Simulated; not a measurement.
Rock-salt LuN, treated with PBE (plane waves, PAW).

Run with plane-wave cutoff 520 eV, scalar-relativistic PAW data made under PBE.

Computed at the level's own relaxed cell.

### Question
Give the computed equilibrium volume per atom and equilibrium lattice constant a.

### Answer

- equilibrium volume per atom: 13.50 Å³/atom
- equilibrium lattice constant a: 4.762 Å

Spin–orbit coupling is not included.

Computed values are for the static lattice.

The program is an electronic-structure code.
